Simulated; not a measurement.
Results of PBE-D4 (plane waves, PAW) for TeO2 (P2₁2₁2₁, No. 19).

Run with plane-wave cutoff 500 eV, scalar-relativistic PAW data made under PBE.

Computed at the level's own relaxed cell.

Task: Predict the volume per atom.

Result: 
- volume per atom: 15.16 Å³/atom

Spin–orbit coupling is not included.

Static lattice: no zero-point or thermal effects.

The result took roughly 19 core-minutes.
